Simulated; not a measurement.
Structure of amorphous silicon oxynitride (Si24O45N2) (periodic cell):

```
N2O45Si24
1.0
    9.91148    -0.15732     0.18012
   -0.15732    11.27553     0.27040
    0.18012     0.27040     9.60297
Si O N
24 45 2
Cartesian
  1.16150  10.38240   7.02097
  1.49267   4.34474   8.41489
  8.72528   7.41768   1.21758
  8.68280  10.42061   9.26602
  1.27914   5.59648   1.48281
  6.33207   3.66567   9.18066
  8.91313   1.77492   2.78386
  6.19346   2.48330   2.22363
  4.18841   3.94099   6.79765
  3.53272   9.85210   8.68814
  0.87141  11.36403   4.09365
  9.51341   4.43547   4.15599
  2.86334   1.27704   5.62988
  4.94195   0.46470   3.66820
  6.89136  10.68816   5.70741
  4.92463   6.06102   4.47137
  2.68995   7.51123   3.19683
  0.33565   8.48634   4.90425
  9.34609   2.32803   9.39223
  9.91508   5.89925   6.70670
  7.80254   6.72767   5.11974
  3.03163  10.23830   2.10357
  6.34818   5.34671   1.75891
  5.81079   9.75710   8.10821
  8.08920   0.35602   6.03858
  8.62039   8.13490   4.73872
  6.21764   5.23710   9.80118
  6.26406   9.44290   6.55648
  3.51184   6.87956   4.45445
  4.74530   4.84497   5.53107
  1.75330   1.43741   4.42328
  4.24803  11.24403   2.48184
  6.10401  10.82564   4.31349
  5.44155   2.48070   0.77094
  8.81263   8.96027   0.88804
  2.04337   0.56689   6.84766
  8.28530   6.24199   6.61455
  2.92636   4.57864   7.58004
  2.75263  10.07602   0.51035
  9.00728   2.90926   3.97609
  2.55205   6.49361   1.93812
  5.21697   5.77032   2.85851
  0.32598   4.88779   5.41205
  3.51518   8.80741   2.70216
  0.11423   6.71024   0.95065
  5.46489   3.64894   7.79957
  6.20928   6.95675   4.97635
  7.36799   6.69452   1.59676
  7.37661   1.39103   2.37995
  1.15630   7.94953   3.59359
  3.67546   2.56276   6.10171
  8.97350   0.66719   9.43678
  4.73047   8.66537   8.74884
  0.71036   7.49708   6.13939
  6.91751   3.95401   2.39902
  3.95733   0.23908   4.94362
  1.66871  10.75097   2.80485
  8.29740   5.56312   4.06400
  0.52851   5.65609   7.97004
  9.73479  10.00209   8.10667
  9.54929   2.32951   1.40472
  7.86748   3.12402   9.05011
  1.73045   4.58854   0.34755
  5.18629   2.07568   3.45227
  9.51761   0.37388   3.36637
  7.13727   9.99240   8.98728
  4.65879  10.96469   8.11879
  0.66148   4.89013   2.78866
  2.32247   9.40892   7.69316
  0.70050   2.92166   8.26709
  0.77113  10.09932   5.32867
```

Methods: PBE, scalar-relativistic without spin-orbit coupling; r2SCAN, scalar-relativistic without spin-orbit coupling; HSE06, scalar-relativistic without spin-orbit coupling. Neutral PBE cell, which sets geometry, pressure and energy: sampling: a 2×2×2 Γ-centred mesh; Fermi-Dirac width 0.02 eV; no spin polarisation. Exact exchange is cut at the faces of this 10 Å cell, which leaves hybrid gaps a finite-size error.

Preparation: random packing, a CHGNet melt and quench, and a DFT relaxation. O and N atoms were pushed apart under 1.9 Å during the dynamics, to hinder bonds among them. The hot cell started wider than the set density and was brought back towards it in steps. It is the lowest in DFT energy of 2 quenches. It is a model cell: composition and starting density were chosen by hand, and all elements were melted together. No dispersion term was used. Its density started from a set value of 2.20 and ended at 2.20 g/cm³. The quench (nominally 400 K/ps over its main leg) was far faster than any real one, so the model tends to hold more defects than a real film. One small periodic cell is one sample of the glass; other quenches scatter about these values. The volume was held where the preparation left it and the shape relaxed.

Question: Give the pressure and the spacing of the highest filled and lowest empty levels.

Answer: 
- Pressure on a 2×2×2 Γ-centred mesh: 0.14 GPa
- Largest force and stress component on that mesh (the relaxation ran on the zone centre alone): 0.03 eV/Å and 0.2 GPa
- Gap between localised states on a 2×2×2 Γ-centred mesh (PBE): 1.65 eV
- Gap between localised states at the zone centre (PBE): 1.64 eV
- Gap between localised states at the zone centre (r2SCAN): 2.13 eV
- Gap between localised states at the zone centre (HSE06): 3.09 eV
- Distance between the nearest levels spread over more than a fifth of the atoms or a third of the atoms of their main element (six at least) (PBE, zone centre): 5.10 eV

Question: At PBE and the zone centre, how localised are the states just below and above the Fermi level (participation number: the atoms over which a state spreads)?

Answer: The highest filled state is spread over 1.8 atoms' worth, largest on N70, with weights by element (charge in smoothed Voronoi cells) N 0.73, O 0.15, Si 0.12. The lowest empty state is spread over 5.7 atoms' worth, largest on Si3, with weights by element (charge in smoothed Voronoi cells) O 0.52, Si 0.48, N 0.00.

At PBE the levels at both edges of the gap are localised (band-tail or defect states), and the nearest spread-out levels lie 5.1 eV apart at the zone centre.

Neighbours within Si-Si 2.60 Å, Si-O 1.92 Å, Si-N 2.18 Å, O-O 1.58 Å, O-N 1.64 Å, N-N 1.70 Å count as bonded. Two cations that share two anions don't count as bonded, nor two that share one unless they lie closer than Si-Si 2.38 Å.

Added carriers, by PBE, scalar-relativistic without spin-orbit coupling run with an electronic-structure code on the zone centre alone. Charged cells keep the cell fixed and stand in a uniform background, with no image correction, at a width of 0.01 eV; where the count is odd the moment is locked at 1 μB, unless the neutral cell bore moments. Each starts from the undistorted neutral geometry alone. PBE's self-interaction favours spread-out carriers, so it can miss traps that a hybrid finds.

Question: What happens at PBE when the cell takes an extra electron and the atoms relax?

Answer: Relaxation lowers the charged cell by 1.27 eV. The largest moves are Si3 0.45 Å, O26 0.13 Å, Si5 0.12 Å, O45 0.10 Å. The level that holds the added charge spreads over 3.3 atoms' worth, most on Si3 (weight 0.53): a localised (trapped) carrier, which neighbours of that atom can share. No bond crosses its cut-off with a change of over 0.15 Å. Made neutral again at that geometry, the cell lies +1.11 eV from the neutral start (a closed shell was imposed there, with levels 0.07 eV apart, so this is an upper bound).

Question: What happens at PBE when the cell takes a hole and the atoms relax?

Answer: Relaxation lowers the charged cell by 0.75 eV. The largest moves are Si19 0.13 Å, Si2 0.11 Å, O59 0.11 Å, N70 0.10 Å. The level that was emptied spreads over 1.8 atoms' worth, most on N70 (weight 0.74): a localised (trapped) carrier, which neighbours of that atom can share. No bond crosses its cut-off with a change of over 0.15 Å. Made neutral again at that geometry, the cell lies +0.89 eV from the neutral start (a closed shell was imposed there, with levels 0.14 eV apart, so this is an upper bound).

A PBE run started with 1 μB on atoms that lack a bond or may hold spare charge lost its moments; other starts weren't tried.
